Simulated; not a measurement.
## P: response to strain

Take black phosphorus (P, space group Cmce, No. 64; a = 3.351 Å, b = 9.888 Å, c = 3.820 Å; layered, stacked along the Cartesian y axis; relaxed with 0.1 eV smearing) as the base. Axes: x, y, z lie along a, b, c of the conventional cell.

Strains are applied to the cell and any free atomic positions relax; under biaxial strain the out-of-plane vector relaxes too.

Computed with PBEsol-D3(BJ), PAW, 420 eV (spin-orbit coupling left out). This level makes the cell much too short along c and too short along the stacking axis b, and gives a metal, where real black phosphorus at ambient pressure is a semiconductor. The responses below are those of this contracted, metallic cell.

```csv
change,shortest interatomic distance,out-of-plane strain
base,2.235 Å,–
"biaxial strain −4.94 %, plane normal [001], relaxed out of plane",(withheld),(withheld)
"biaxial strain +3.61 %, plane normal [001], relaxed out of plane",2.252 Å,-2.55 %
"biaxial strain +3.72 %, plane normal [001], relaxed out of plane",2.252 Å,-2.60 %
isotropic strain +0.83 %,2.242 Å,–
```

Q: Some entries are withheld; estimate them.

A: 
- biaxial strain −4.94 %, plane normal [001], relaxed out of plane, shortest interatomic distance: 2.207 Å
- biaxial strain −4.94 %, plane normal [001], relaxed out of plane, out-of-plane strain: +5.99 %

Whether these cells are dynamically stable was not tested.
